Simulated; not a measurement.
## Y, element substitutions

Base system: Y in the hcp (Mg type) structure (space group P6_3/mmc, No. 194; a = 3.5994 Å, c = 5.5871 Å).

Each row replaces one element on all its sites; cell and atoms are relaxed.

Method: PBEsol, without spin-orbit coupling.

```csv
variant,c/a ratio,density
base,1.552,4.71 g/cm³
Y → Ba,1.635,3.94 g/cm³
Y → Cr,1.789,7.52 g/cm³
Y → Sr,1.643,2.78 g/cm³
```

No phonon test of stability was made. As relaxed here, Ba is a hypothetical phase, not in the database extracts checked. Seeded moments were not kept for Y → Cr. All final runs are without spin polarisation. Real Cr is antiferromagnetic at low temperature and ambient pressure, an order that this cell doesn't hold. This is not the structure that Cr has at room temperature and ambient pressure. This is not the structure that Sr has at room temperature and ambient pressure.
